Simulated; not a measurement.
A 97-atom cell of H interstitial started on C in 2H silicon carbide, charge −1, off equilibrium (a step of a relaxation). Level of theory: PBE, PAW (plane waves to 420 eV). 2×2×2 shifted k-points, no spin polarisation. The relaxation began from the geometry relaxed at the charge before, with small random moves. Other starts of this defect can end lower.

```
97
Lattice="9.277 0.000 0.000 0.000 10.712 0.000 0.000 0.000 10.148" Properties=species:S:1:pos:R:3 pbc="T T T"
Si     0.003     1.683     0.045
Si    -0.001     3.586     2.557
Si     1.543     0.894     2.555
Si     1.538     4.452     0.009
C     -0.001     1.814     1.945
C      0.001     3.584     4.461
C      1.548     0.901     4.460
C      1.548     4.471     1.919
Si    -0.002     1.794     5.086
Si    -0.001     3.565     7.643
Si     1.555     0.905     7.614
Si     1.545     4.471     5.090
C      0.001     1.792     6.984
C     -0.001     3.547     9.541
C      1.589     0.929     9.482
C      1.546     4.466     6.996
Si     0.001     7.136     0.001
Si    -0.001     8.934     2.557
Si     1.548     6.256     2.544
Si     1.448     9.883     0.050
C      0.000     7.143     1.917
C     -0.001     8.928     4.464
C      1.549     6.254     4.454
C      1.562     9.813     1.952
Si    -0.001     7.141     5.084
Si     0.001     8.920     7.615
Si     1.545     6.251     7.628
Si     1.547     9.823     5.091
C      0.000     7.134     6.978
C      0.000     8.874     9.484
C      1.549     6.240     9.533
C      1.546     9.826     6.987
Si     3.099     1.794     0.001
Si     3.091     3.575     2.545
Si     4.639     0.896     2.541
Si     4.638     4.484     0.010
C      3.091     1.793     1.915
C      3.092     3.579     4.452
C      4.638     0.896     4.449
C      4.637     4.471     1.919
Si     3.096     1.792     5.081
Si     3.095     3.578     7.624
Si     4.639     0.901     7.624
Si     4.638     4.472     5.086
C      3.101     1.798     6.976
C      3.100     3.583     9.529
C      4.639     0.900     9.529
C      4.638     4.476     6.992
Si     3.084     7.169     0.010
Si     3.100     8.931     2.556
Si     4.638     6.255     2.546
Si     4.638     9.820     0.008
C      3.094     7.146     1.922
C      3.098     8.930     4.465
C      4.637     6.256     4.458
C      4.637     9.824     1.921
Si     3.091     7.150     5.093
Si     3.084     8.940     7.650
Si     4.638     6.263     7.630
Si     4.638     9.823     5.098
C      3.090     7.150     6.999
C      3.066     8.951     9.547
C      4.638     6.270     9.535
C      4.638     9.826     7.002
Si     6.180     1.796    -0.002
Si     6.185     3.576     2.543
Si     7.730     0.897     2.554
Si     7.737     4.453     0.010
C      6.183     1.794     1.913
C      6.184     3.579     4.452
C      7.727     0.901     4.460
C      7.729     4.472     1.919
Si     6.178     1.794     5.080
Si     6.182     3.578     7.625
Si     7.721     0.907     7.612
Si     7.732     4.471     5.090
C      6.175     1.799     6.975
C      6.176     3.585     9.530
C      7.688     0.930     9.482
C      7.730     4.466     6.996
Si     6.193     7.168     0.010
Si     6.176     8.931     2.554
Si     7.728     6.256     2.544
Si     7.835     9.885     0.047
C      6.182     7.147     1.921
C      6.178     8.930     4.464
C      7.727     6.254     4.454
C      7.714     9.814     1.950
Si     6.183     7.150     5.092
Si     6.192     8.941     7.649
Si     7.731     6.252     7.628
Si     7.726     9.824     5.090
C      6.186     7.151     6.999
C      6.210     8.952     9.547
C      7.728     6.241     9.533
C      7.731     9.827     6.988
H      0.005    -0.002     0.668
```

Question: Which atoms (counted from 1) feel the largest forces, and how much energy is released by the end of this relaxation?

Answer: 
```json
[
 {"atom": "Si84", "Fx": "-0.15", "Fy": "-0.03", "Fz": "-0.09", "size (eV/Å)": "0.18"},
 {"atom": "Si1", "Fx": "-0.07", "Fy": "0.05", "Fz": "-0.13", "size (eV/Å)": "0.16"},
 {"atom": "Si20", "Fx": "0.04", "Fy": "-0.04", "Fz": "-0.14", "size (eV/Å)": "0.15"}
]
```
Relaxation lowers the energy by 0.006 eV.
